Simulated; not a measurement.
The reference is PbTiO₃ in the cubic perovskite structure (space group Pm-3m, No. 221).

```xyz
5
Lattice="3.9192 0.0000 0.0000 0.0000 3.9192 0.0000 0.0000 0.0000 3.9192" Properties=species:S:1:pos:R:3 pbc="T T T"
Pb     0.0000     0.0000     0.0000
Ti     1.9596     1.9596     1.9596
O      0.0000     1.9596     1.9596
O      1.9596     1.9596     0.0000
O      1.9596     0.0000     1.9596
```

Cartesian axes are those of the cell as printed.

Level of theory: PBEsol, no SOC.

Before the change:

- Band gap = 1.57 eV
- Hole mass = 0.22 mₑ along k, 0.74 mₑ across (at X)

Now apply this change: the cell is stretched by 0.78 % along y with no lateral relaxation, atoms relaxed at fixed cell.

Predict the new stress.

The stress (xx, yy, zz, yz, xz, xy; compression positive) amounts to (-0.96, -2.37, -0.96, 0.00, 0.00, 0.00) GPa.

What happens to the band gap?

The band gap hardly moves (1.57 eV against 1.56 eV).

Estimate the effect on the hole mass.

The hole mass becomes 0.72 mₑ along x, 0.76 mₑ along y, 0.22 mₑ along z (at X) (base: 0.22 mₑ along k, 0.74 mₑ across (at X)).

With Pb present, leaving out spin-orbit coupling can change the band edges. The cells carry an imposed strain or load. Masses are band curvatures over ±0.01 Å⁻¹ around the edge. Along k means along the line from Γ to the band edge. Stability against distortions was not tested. The final runs are not spin-polarised. Many cubic perovskites are stable only at high temperature; tilts and polar distortions were not tested. This is not the structure that PbTiO3 has at room temperature and ambient pressure.
